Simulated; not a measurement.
HfO2: energy against volume

HfO2 (fluorite, Fm-3m, 10.693 Å³/atom at rest, cube axes along x, y and z) under an equal strain ε along all three axes. PBEsol in a plane-wave DFT program (PAW, default set), 420 eV, 11×11×11 Γ-centred mesh, Fermi-Dirac smearing 0.05 eV; ions are relaxed within the symmetry of each cell.

Here V stands for volume and E for E less E0.

```
volume (Å³/atom)  E less E0 (meV/atom)  pressure (GPa)
----------------  --------------------  --------------
9.759                                ?               ?
10.064                           33.99           18.21
10.219                           18.79           13.19
10.375                            8.23            8.50
10.533                            2.06            4.11
10.693                            0.00            0.00
10.854                            1.98           -3.83
11.017                            7.73           -7.41
11.181                           17.05          -10.74
11.347                           29.79          -13.85
```

Fit E of the 9 rows that show it with the third-order Birch-Murnaghan form, a cubic in V^(-2/3). With u = V^(-2/3) - 0.206, the rows have u = 0.008529, 0.006354, 0.004220, 0.002113, 0.000031, -0.002011, -0.004028, -0.006008, -0.007963. Least squares gives E = 0.020 - 34.20·u + 468031·u² + 348701·u³. Residuals (row less fit): -0.001, 0.002, -0.007, 0.019, -0.019, 0.001, 0.001, 0.006, -0.004; standard error 0.013 (degrees of freedom: 5). Its minimum lies at u = 0.000037, so V0 = (0.206037)^(-3/2) = 10.69. There d²E/du² = 936100 and d³E/du³ = 2092000, so B0 = (4/9) × 10.69^(-7/3) × 936100 × 0.160218 = 265 GPa (the last factor turns the table's units into GPa).

What does the fit predict for E at V = 9.759, and how far is the calculated value from it?

u = 0.012976, so E = 0.020 - 34.20 × 0.012976 + 468031 × 0.012976² + 348701 × 0.012976³ = 79.144 meV/atom. The calculation gives 78.93 meV/atom, 0.214 meV/atom below the prediction (0.3 % of the range of E in the table). The row lies outside the fitted rows, so this is an extrapolation. From the scatter of the fitted rows alone, a prediction at this place has a standard error of 0.063 meV/atom, so the miss is 3.4 times that.

The primitive cell can neither tilt nor turn polar against its symmetry, as such crystals can under strain. Other structures, which can take over under pressure, weren't tried. HfO2 is here the high-temperature cubic form, which is unstable at 0 K; the monoclinic form is the stable one. Rows are the converged runs of the series near zero and its far end; series whose fitted rows scatter by over a few per cent of the range, as at a crossing or softening among them, aren't shown in this form.
